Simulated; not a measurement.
Start from CdTe in the zinc blende structure (space group F-43m, No. 216; a = 6.6180 Å). Axes: x, y, z lie along the cube axes.

It is then changed as follows: tensor shear ε_xz = −1.12 % (engineering shear γ = -0.0224); the atoms relax in the strained cell.

All numbers come from plane-wave PAW DFT at the PBE level (unnamed code 420 eV), no spin-orbit coupling.

### Question
Give the band edges at the high-symmetry points of the new zone, measured from its valence-band maximum.

### Answer
```tsv
point	valence edge (eV)	conduction edge (eV)
Γ	0.00	0.53
X	-1.62	2.51
F₂	-1.49	2.75
Σ₀	-1.49	2.75
Y₀	-1.35	3.00
U₀	-1.35	3.00
R	-0.74	1.64
W	-1.99	3.98
S	-0.67	1.78
T	-1.71	2.63
```

The gap is 0.53 eV, direct at Γ.

With Te present, leaving out spin-orbit coupling can change the band edges. Whether these cells are dynamically stable was not tested. Labels are those of the standard path for the cell's own space group.
